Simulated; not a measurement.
# The (111) surface of silicon, Ge on the surface atoms and those under them, no caps (bottom of the slab: built like the top, H on every dangling bond, free)

All values below come from PBE (plane waves to 420 eV, PAW).

Model: 36-atom slab, 11.7 Å thick at the start with caps and adatoms (thin: gaps and levels are the slab's own), 5x5x1 mesh, Fermi-Dirac 0.025 eV, dipole correction, 8 atoms held, the rest relaxed; held to the start's symmetry, so lower structures may exist; no spin (no spin-polarised run to compare, though such a face may carry moments), no spin-orbit, no U. The slab shows no gap on its mesh. It is one candidate, not shown to be the stable structure of the face.

```
Item                                                    Value
-----------------------------  ------------------------------
work function of the top face                         5.21 eV
energy released by relaxation                         0.33 eV
cost                           around 12 core-minutes (rough)
```
